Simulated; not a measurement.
Take TaN in the rock salt structure (space group Fm-3m, No. 225; a = 4.416 Å; relaxed with 0.1 eV smearing) as the base. Axes: x, y, z lie along the cube axes.

It is then changed as follows: uniaxial stress, 3 GPa tension along z, with the cell and atoms free to relax against it.

Levels (PAW, earlier PAW set): PBE (420 eV, no SOC); r2SCAN (500 eV, scalar-relativistic without spin-orbit coupling).

The geometry is relaxed with PBE.

```
Item            Result
------------  --------
PBE pressure  -1.0 GPa
```

Task: How does going to r2SCAN change the pressure?

Result: The pressure decreases by 4.7 GPa, from -1.0 GPa to -5.7 GPa.

Single points use the geometry relaxed with PBE. Their cutoffs differ, which shifts pressures a little. Load acts through the strain it causes; cell and atoms are relaxed under it. Stability under load was not tested beyond the relaxation. All final runs are without spin polarisation. This is not the structure that TaN has at room temperature and ambient pressure.
